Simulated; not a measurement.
Where the default PAW files enter, the runs use the earlier of the program's two default sets.

Input:

```yaml
crystal:
  lattice:
    - [2.90520, 0.00000, 0.00000]
    - [0.00000, 7.60454, 0.00000]
    - [0.00000, -3.80227, 6.58572]
  atoms:
    - { symbol: Si, position: [0.25000, 0.82495, 0.23108] }
    - { symbol: Si, position: [0.75000, 0.17505, 0.76892] }
    - { symbol: Si, position: [0.75000, 0.23108, 0.40613] }
    - { symbol: Si, position: [0.25000, 0.76892, 0.59387] }
    - { symbol: Si, position: [0.25000, 0.40613, 0.17505] }
    - { symbol: Si, position: [0.75000, 0.59387, 0.82495] }
    - { symbol: N, position: [0.25000, 0.66667, 0.33333] }
    - { symbol: N, position: [0.75000, 0.33333, 0.66667] }
    - { symbol: N, position: [0.25000, 0.66985, 0.96919] }
    - { symbol: N, position: [0.75000, 0.33015, 0.03081] }
    - { symbol: N, position: [0.75000, 0.96919, 0.29934] }
    - { symbol: N, position: [0.25000, 0.03081, 0.70066] }
    - { symbol: N, position: [0.25000, 0.29934, 0.33015] }
    - { symbol: N, position: [0.75000, 0.70066, 0.66985] }
```

Space group of this cell: P6_3/m. The cell is taken as given.

Calculation: r2SCAN (plane waves, PAW).

The current runs along the normal of the first two printed vectors; no spin-orbit coupling. Scaled by the factor s: both lengths across the current (ions clamped). Meshes 10×6×6 and 10×4 across the current in all rows.

```csv
s,mean pressure (GPa),slowest mid-gap decay constant κ (1/Å)
0.98,11.8,0.414
1.00,0.1,0.400
1.02,-9.6,?
```

Take the slope of the slowest mid-gap decay constant κ against ln s from the two given rows, extrapolate to s = 1.02, and say what the run there gives.

Slope = (0.414 − 0.400) / ln 0.98 = -0.693 1/Å. The line gives 0.400 + (-0.693) × ln 1.02 = 0.386 1/Å. The run gives 0.384 1/Å, 0.002 1/Å under the line, 17 % of the predicted step.
